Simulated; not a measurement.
Step 4 of the relaxation of Mg on the Ti site in anatase TiO2, charge −2: positions (Å) and forces (eV/Å). Computed with PBE, PAW (plane waves to 420 eV). 2×2×2 shifted k-points, no spin polarisation. The relaxation began from host sites, with small random moves.

```
108
Lattice="11.3963 0.0000 0.0000 0.0000 11.3963 0.0000 0.0000 0.0000 9.7007" Properties=species:S:1:pos:R:3:forces:R:3 pbc="T T T"
Mg     0.0078    -0.0009    -0.0165    0.0295   -0.0225    0.0185
Ti    -0.0009     1.8177     2.3829    0.0426    0.9178    0.6148
Ti     1.8493     0.0027     7.2878    0.6015   -0.0341   -0.6478
Ti     1.8836     1.8868     4.8383   -0.0096    0.0916    0.0862
O      0.0611     0.0015     2.0960   -0.0993   -0.1341    0.2217
O      0.0090    -0.0131     7.5815   -0.1056    0.0408   -0.1592
O      0.0034     1.9480     0.4867   -0.0099   -0.3404   -0.2645
O     -0.0034     1.8850     4.5059   -0.0192    0.0930   -0.3072
O      1.9039    -0.0023     5.2094    0.0884    0.0104    0.1436
O      1.9609    -0.0017     9.1794   -0.3986    0.0103    0.5190
O      1.8993     1.9729     2.8668   -0.1468   -0.1708   -0.1343
O      1.9579     1.8975     6.8343   -0.1432   -0.1769    0.1599
Ti     0.0054     3.7335     0.0448   -0.0733    0.9530   -0.0620
Ti    -0.0030     5.6801     2.3974   -0.0252    0.0561   -0.0412
Ti     1.8962     3.7865     7.2684   -0.1483    0.1803    0.0101
Ti     1.8908     5.6949     4.8473   -0.2076    0.0216    0.1495
O      0.0005     3.8149     2.0513   -0.0124   -0.2288   -0.2299
O     -0.0015     3.7610     7.6733    0.0315   -0.1055    0.1973
O      0.0028     5.6998     0.4369   -0.0067   -0.0023    0.1873
O     -0.0039     5.6847     4.4644   -0.0366    0.0294   -0.0483
O      1.9280     3.8008     5.2876   -0.0751    0.0525   -0.0666
O      1.8945     3.8107     9.2794    0.0739   -0.1348    0.0522
O      1.9044     5.6794     2.8664    0.0803    0.0371   -0.0877
O      1.8857     5.6939     6.8653    0.0132    0.0498    0.0503
Ti     0.0020     7.6593     0.0672   -0.0870   -0.8792   -0.1267
Ti     0.0032     9.5589     2.3971   -0.0459   -0.8446    0.5828
Ti     1.8909     7.6010     7.2780   -0.1737   -0.1450   -0.0908
Ti     1.8874     9.5071     4.8542   -0.0272   -0.1121    0.0666
O      0.0027     7.5718     2.0686    0.0100    0.3024   -0.3011
O     -0.0042     7.6596     7.6851    0.0274   -0.0252    0.1716
O     -0.0048     9.4523     0.5053    0.0097    0.2155   -0.3016
O     -0.0060     9.5103     4.5006    0.0285   -0.0844   -0.2553
O      1.9245     7.5880     5.2860   -0.0948   -0.0544   -0.0255
O      1.8935     7.5933     9.2846    0.0217    0.0902    0.0453
O      1.9037     9.4175     2.8732   -0.2330    0.1796   -0.1471
O      1.9572     9.4944     6.8375   -0.1122    0.1334    0.1218
Ti     3.7302    -0.0062    -0.0554    0.9828    0.0112    0.1532
Ti     3.7945     1.8818     2.4332    0.0983    0.0072    0.0369
Ti     5.7057    -0.0008     7.3139   -0.0388   -0.0190   -0.0023
Ti     5.7035     1.8880     4.8576   -0.0695   -0.0858   -0.1992
O      3.7150    -0.0034     2.0288    0.0299   -0.0152   -0.1781
O      3.8320    -0.0075     7.6411   -0.2336    0.0045    0.2311
O      3.8180     1.8918     0.4252   -0.1309   -0.1002   -0.0420
O      3.8032     1.9262     4.4224    0.2312   -0.1033   -0.0114
O      5.7054    -0.0016     5.2407    0.0031   -0.0108    0.0990
O      5.7026    -0.0005     9.2743   -0.0504   -0.0110   -0.2232
O      5.6997     1.8756     2.8372    0.0061   -0.0447   -0.0201
O      5.7040     1.9097     6.8393   -0.0029   -0.0556    0.0738
Ti     3.7916     3.7862     0.0090   -0.0438    0.0457   -0.0537
Ti     3.7965     5.6946     2.4276   -0.1372   -0.0092   -0.0549
Ti     5.6989     3.7942     7.2786   -0.0054   -0.0220    0.0958
Ti     5.6952     5.6923     4.8517   -0.0339   -0.0046   -0.0145
O      3.8066     3.7916     1.9940    0.0238    0.0913    0.0814
O      3.7949     3.7935     7.7151    0.1926    0.0223   -0.1171
O      3.7829     5.6939     0.4240    0.0731    0.0112    0.0320
O      3.7970     5.6945     4.4309    0.2218   -0.0060   -0.0209
O      5.7060     3.7971     5.2723   -0.0154    0.1355    0.0231
O      5.6974     3.7871     9.2795   -0.0185    0.0382    0.0119
O      5.6937     5.6892     2.8460   -0.0167   -0.0016    0.0524
O      5.6890     5.6935     6.8593    0.0100   -0.0171   -0.0615
Ti     3.7898     7.6014     0.0055   -0.0237   -0.0625    0.0042
Ti     3.7864     9.5061     2.4377    0.1723   -0.0003   -0.0124
Ti     5.6961     7.5946     7.2723   -0.0005    0.0269    0.1242
Ti     5.7002     9.5014     4.8572    0.0108    0.0923   -0.1587
O      3.7982     7.5931     1.9980    0.0361   -0.0710    0.0653
O      3.7904     7.5841     7.7095    0.1962    0.0299   -0.0617
O      3.8116     9.4949     0.4287   -0.0939    0.0985   -0.0460
O      3.8049     9.4698     4.4293    0.1426    0.0909   -0.0252
O      5.6904     7.5889     5.2708    0.0221   -0.0971    0.0304
O      5.6896     7.5933     9.2774    0.0286    0.0082    0.0007
O      5.6954     9.5150     2.8358    0.0143    0.0409    0.0197
O      5.7162     9.4799     6.8414   -0.0309    0.0664    0.0608
Ti     7.6647     0.0017    -0.0622   -0.8630   -0.0788    0.2108
Ti     7.6085     1.8813     2.4263   -0.1078    0.0123    0.0620
Ti     9.5687     0.0000     7.3038   -0.5973   -0.0063   -0.5546
Ti     9.5064     1.8849     4.8498    0.0779    0.1533    0.0676
O      7.6811    -0.0024     2.0248   -0.1214   -0.0069   -0.1826
O      7.5742     0.0125     7.6495    0.2734   -0.0386    0.2112
O      7.5935     1.8980     0.4291    0.0490   -0.1171   -0.1121
O      7.6026     1.9273     4.4096   -0.1945   -0.1115    0.0593
O      9.4945     0.0011     5.2270   -0.1060   -0.0162    0.1491
O      9.4463     0.0079     9.2024    0.3999   -0.0119    0.2998
O      9.5084     1.9339     2.8485    0.1205   -0.1319    0.0092
O      9.4330     1.9048     6.8536    0.1911   -0.2566   -0.0109
Ti     7.5980     3.7854     0.0103    0.1150    0.1352   -0.0483
Ti     7.5957     5.6950     2.4318    0.1453    0.0157   -0.1002
Ti     9.5008     3.7878     7.2789    0.1439    0.1915    0.0093
Ti     9.4957     5.6992     4.8589    0.2341   -0.0011    0.0757
O      7.5917     3.7903     2.0029   -0.0068    0.1188    0.0540
O      7.5997     3.8120     7.7177   -0.2016   -0.0158   -0.0764
O      7.5872     5.6935     0.4311    0.0009    0.0028    0.0111
O      7.5907     5.6963     4.4286   -0.1812    0.0168    0.0323
O      9.4519     3.8016     5.2840    0.1173    0.0210    0.0125
O      9.5022     3.8142     9.2907   -0.0827   -0.1203   -0.0346
O      9.4848     5.6948     2.8650   -0.0672    0.0114   -0.0591
O      9.5091     5.6958     6.8723   -0.0042    0.0558   -0.0261
Ti     7.5916     7.5982     0.0090    0.1009   -0.0249   -0.0042
Ti     7.6042     9.5131     2.4254   -0.1064   -0.0445    0.0112
Ti     9.5006     7.6049     7.2878    0.1558   -0.1507   -0.0399
Ti     9.5052     9.5115     4.8540    0.0155   -0.1603    0.0569
O      7.5715     7.5976     1.9981    0.0391   -0.0857    0.0747
O      7.5964     7.5747     7.7164   -0.1882    0.0048   -0.0755
O      7.5973     9.4964     0.4213    0.0157    0.1054   -0.0374
O      7.5966     9.4636     4.4182   -0.1719    0.1080   -0.0063
O      9.4581     7.5909     5.2895    0.1199   -0.0063   -0.0046
O      9.4963     7.5984     9.2946   -0.0171    0.0231   -0.0084
O      9.4968     9.4475     2.8564    0.2445    0.1610   -0.0416
O      9.4287     9.4946     6.8527    0.1410    0.1948    0.0218
```

The cell's energy here lies 0.25 eV above the relaxed end, reached after 6 steps.
